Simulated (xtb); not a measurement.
xtb 6.7.1, GFN2-xTB: CO[Si](/C=C/B(C)C)(OC)OC, 29 atoms. The geometry is a generated start, not checked to be a minimum at this level.

```
Quantity                   Value
-----------------  -------------
run flags                 --grad
method                  GFN2-xTB
--acc                1 (default)
--etemp (K)        300 (default)
basis functions               71
valence electrons             70
```

```xyz
29

Si    -1.6639     0.0135    -0.2281
O     -2.3915     0.9939    -1.2999
C     -2.4499     0.8456    -2.6904
O     -2.2423    -1.4825    -0.4967
C     -2.0029    -2.6322     0.2660
O     -2.1470     0.4434     1.2575
C     -2.0314     1.6758     1.9103
C      0.2211     0.0735    -0.4209
C      1.1264     0.0692     0.5684
B      2.6697     0.0376     0.3804
C      3.5779    -0.6767     1.4561
C      3.3307     0.7228    -0.8793
H     -2.7476    -0.1691    -2.9575
H     -1.4772     1.0599    -3.1397
H     -3.1855     1.5556    -3.0696
H     -0.9460    -2.9067     0.2241
H     -2.6061    -3.4388    -0.1522
H     -2.2824    -2.4664     1.3075
H     -1.4005     2.3716     1.3561
H     -3.0254     2.1134     2.0248
H     -1.5977     1.5055     2.8991
H      0.6067     0.0765    -1.4364
H      0.7355     0.0354     1.5835
H      4.2427    -1.4038     0.9912
H      3.0239    -1.1859     2.2412
H      4.2302     0.0536     1.9360
H      3.0954     1.7861    -0.9093
H      4.4119     0.6224    -0.9219
H      2.9252     0.3069    -1.8003
```

One run each on 1 thread. Values of broydamp tried: 0.02, 0.05, 0.1, 0.2, 0.4 (default), 0.6, 0.8, 1.

Problem. How does the count of SCC iterations change with broydamp, and where is it least?

Solution. Fewest SCC iterations, within one of each other: 0.4 (default) with 13, 0.6 with 14. The count rises to 25 at 0.02. All converge to one solution.

| broydamp | SCC iterations | end |
|---|---|---|
| 0.02 | 25 | same solution |
| 0.05 | 22 | same solution |
| 0.1 | 19 | same solution |
| 0.2 | 15 | same solution |
| 0.4 (default) | 13 | same solution |
| 0.6 | 14 | same solution |
| 0.8 | 15 | same solution |
| 1 | 18 | same solution |
